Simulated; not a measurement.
Consider this model of amorphous In9Ga9Zn9O37Ca.

```yaml
crystal:
  lattice:
    - [8.95054, 0.29917, 0.13207]
    - [0.29917, 9.29944, 0.29119]
    - [0.13207, 0.29119, 9.88525]
  atoms:
    - { symbol: In, position: [0.13470, 0.52803, 0.72669] }
    - { symbol: In, position: [0.66090, 0.87971, 0.94886] }
    - { symbol: In, position: [0.99586, 0.69053, 0.02090] }
    - { symbol: In, position: [0.93306, 0.34551, 0.24973] }
    - { symbol: In, position: [0.20025, 0.13324, 0.19996] }
    - { symbol: In, position: [0.61981, 0.22890, 0.10956] }
    - { symbol: In, position: [0.35760, 0.40441, 0.35460] }
    - { symbol: In, position: [0.31524, 0.75604, 0.19146] }
    - { symbol: In, position: [0.67578, 0.38782, 0.50276] }
    - { symbol: Ga, position: [0.66694, 0.56897, 0.14323] }
    - { symbol: Ga, position: [0.38290, 0.09483, 0.92912] }
    - { symbol: Ga, position: [0.72890, 0.66343, 0.69659] }
    - { symbol: Ga, position: [0.01093, 0.03413, 0.91257] }
    - { symbol: Ga, position: [0.34370, 0.26850, 0.64512] }
    - { symbol: Ga, position: [0.97896, 0.21584, 0.60680] }
    - { symbol: Ga, position: [0.52795, 0.48164, 0.84955] }
    - { symbol: Ga, position: [0.87345, 0.36244, 0.88822] }
    - { symbol: Ga, position: [0.31618, 0.76112, 0.85421] }
    - { symbol: Zn, position: [0.91108, 0.93589, 0.21347] }
    - { symbol: Zn, position: [0.97665, 0.85552, 0.67752] }
    - { symbol: Zn, position: [0.27021, 0.41480, 0.02515] }
    - { symbol: Zn, position: [0.59056, 0.01080, 0.65262] }
    - { symbol: Zn, position: [0.81364, 0.05599, 0.42517] }
    - { symbol: Zn, position: [0.48666, 0.04485, 0.35799] }
    - { symbol: Zn, position: [0.64572, 0.77982, 0.37826] }
    - { symbol: Zn, position: [0.26068, 0.98313, 0.51240] }
    - { symbol: Zn, position: [0.41910, 0.66278, 0.54823] }
    - { symbol: O, position: [0.86802, 0.94948, 0.02482] }
    - { symbol: O, position: [0.30138, 0.95171, 0.29893] }
    - { symbol: O, position: [0.98169, 0.12108, 0.28522] }
    - { symbol: O, position: [0.94291, 0.65299, 0.63983] }
    - { symbol: O, position: [0.03047, 0.48261, 0.91581] }
    - { symbol: O, position: [0.08761, 0.85012, 0.85563] }
    - { symbol: O, position: [0.91054, 0.36217, 0.47028] }
    - { symbol: O, position: [0.44902, 0.41973, 0.56510] }
    - { symbol: O, position: [0.34892, 0.39105, 0.82540] }
    - { symbol: O, position: [0.38974, 0.09145, 0.73263] }
    - { symbol: O, position: [0.74421, 0.86448, 0.73377] }
    - { symbol: O, position: [0.25409, 0.71060, 0.67900] }
    - { symbol: O, position: [0.64956, 0.62271, 0.52594] }
    - { symbol: O, position: [0.34335, 0.18924, 0.44973] }
    - { symbol: O, position: [0.52015, 0.67481, 0.79091] }
    - { symbol: O, position: [0.76340, 0.67254, 0.98487] }
    - { symbol: O, position: [0.72623, 0.45104, 0.76743] }
    - { symbol: O, position: [0.47913, 0.89486, 0.51879] }
    - { symbol: O, position: [0.84334, 0.85032, 0.39350] }
    - { symbol: O, position: [0.59350, 0.39672, 0.29431] }
    - { symbol: O, position: [0.14399, 0.33653, 0.62729] }
    - { symbol: O, position: [0.93275, 0.19269, 0.79726] }
    - { symbol: O, position: [0.07566, 0.77699, 0.19395] }
    - { symbol: O, position: [0.17127, 0.37243, 0.21813] }
    - { symbol: O, position: [0.55450, 0.72930, 0.21088] }
    - { symbol: O, position: [0.25938, 0.63337, 0.00747] }
    - { symbol: O, position: [0.17002, 0.11047, 0.98740] }
    - { symbol: O, position: [0.66770, 0.07035, 0.26463] }
    - { symbol: O, position: [0.55387, 0.45492, 0.03478] }
    - { symbol: O, position: [0.83644, 0.29645, 0.06362] }
    - { symbol: O, position: [0.28329, 0.62023, 0.38332] }
    - { symbol: O, position: [0.72564, 0.16083, 0.57124] }
    - { symbol: O, position: [0.05602, 0.02466, 0.57627] }
    - { symbol: O, position: [0.85645, 0.55994, 0.22852] }
    - { symbol: O, position: [0.40655, 0.88576, 0.96799] }
    - { symbol: O, position: [0.59735, 0.10233, 0.93266] }
    - { symbol: O, position: [0.38526, 0.21837, 0.08954] }
    - { symbol: Ca, position: [0.00031, 0.64693, 0.39648] }
```

Methods: PBE, scalar-relativistic without spin-orbit coupling; r2SCAN, scalar-relativistic without spin-orbit coupling; HSE06, scalar-relativistic without spin-orbit coupling. Neutral PBE cell, which sets geometry, pressure and energy: sampling: a 2×2×2 Γ-centred mesh; Fermi-Dirac width 0.02 eV; no spin polarisation. Exact exchange is cut at the faces of this 9 Å cell, which leaves hybrid gaps a finite-size error.

Preparation: random packing, a CHGNet melt and quench, and a DFT relaxation. O atoms were pushed apart under 1.9 Å during the dynamics, to hinder bonds among them. The hot cell started wider than the set density and was brought back towards it in steps. It is the lowest in DFT energy of 2 quenches. It is a model cell: composition and starting density were chosen by hand, and all elements were melted together. No dispersion term was used. Its density started from a set value of 5.81 and ended at 5.83 g/cm³. Cooling (nominally 210 K/ps over its main leg) ran many orders faster than in experiment, which tends to leave more defects and strain. A cell of this size samples the disorder only roughly. Volume and shape were free in the relaxation.

**Question.** Give the pressure and the spacing of the highest filled and lowest empty levels.

**Answer.** 
```json
{
 "Pressure on a 2×2×2 Γ-centred mesh": "0.17 GPa",
 "Largest force and stress component on that mesh (the relaxation ran on the zone centre alone)": "0.06 eV/Å and 0.2 GPa",
 "Gap on a 2×2×2 Γ-centred mesh (PBE)": "0.94 eV",
 "Gap at the zone centre (PBE)": "0.96 eV",
 "Gap at the zone centre (r2SCAN)": "1.40 eV",
 "Gap at the zone centre (HSE06)": "2.49 eV",
 "Distance between the nearest levels spread over more than a fifth of the atoms or a third of the atoms of their main element (six at least) (PBE, zone centre)": "0.96 eV"
}
```

**Question.** At PBE and the zone centre, how localised are the states just below and above the Fermi level (participation number: the atoms over which a state spreads)?

**Answer.** The highest filled state is spread over 13.9 atoms' worth, largest on O50, with weights by element (charge in smoothed Voronoi cells) O 0.80, Zn 0.17, In 0.02. The lowest empty state is spread over 61.1 atoms' worth, largest on In7, with weights by element (charge in smoothed Voronoi cells) O 0.52, In 0.19, Zn 0.15.

Bonds are counted up to In-In 3.12 Å, In-Ga 2.90 Å, In-Zn 2.90 Å, In-O 2.74 Å, In-Ca 3.50 Å, Ga-Ga 2.68 Å, Ga-Zn 2.68 Å, Ga-O 2.54 Å, Ga-Ca 3.28 Å, Zn-Zn 2.68 Å, Zn-O 2.38 Å, Zn-Ca 3.28 Å, O-O 1.58 Å, O-Ca 2.90 Å, Ca-Ca 3.87 Å. Two cations that share two anions don't count as bonded, nor two that share one unless they lie closer than In-In 3.04 Å, In-Ga 2.82 Å, In-Zn 2.82 Å, In-Ca 3.40 Å, Ga-Ga 2.61 Å, Ga-Zn 2.61 Å, Ga-Ca 3.19 Å, Zn-Zn 2.61 Å, Zn-Ca 3.19 Å, Ca-Ca 3.77 Å.

Added carriers, by PBE, scalar-relativistic without spin-orbit coupling run with an electronic-structure code on the zone centre alone. Charged cells keep the cell fixed and stand in a uniform background, with no image correction, at a width of 0.01 eV; where the count is odd the moment is locked at 1 μB, unless the neutral cell bore moments. Each starts from the undistorted neutral geometry alone. PBE's self-interaction favours spread-out carriers, so it can miss traps that a hybrid finds.

**Question.** What happens at PBE when the cell takes an extra electron and the atoms relax?

**Answer.** Relaxation lowers the charged cell by 0.01 eV. The largest moves are O39 0.01 Å, O46 0.01 Å, O61 0.01 Å, O52 0.01 Å. The level that holds the added charge spreads over 61.0 atoms' worth, most on In7 (weight 0.03): a carrier spread over the cell. No bond crosses its cut-off with a change of over 0.15 Å (metal-metal contacts aside). Made neutral again at that geometry, the cell lies +0.01 eV from the neutral start.

**Question.** What happens at PBE when the cell takes a hole and the atoms relax?

**Answer.** Relaxation lowers the charged cell by 0.10 eV. The largest moves are Zn23 0.26 Å, Zn19 0.22 Å, O50 0.14 Å, O55 0.10 Å. The level that was emptied spreads over 13.4 atoms' worth, most on O50 (weight 0.15): a carrier spread over part of the cell, neither on one site nor even over all atoms. Bonds formed: Zn19-O55, Zn23-O60. Made neutral again at that geometry, the cell lies +0.17 eV from the neutral start (a closed shell was imposed there, with levels 0.57 eV apart, so this is an upper bound).
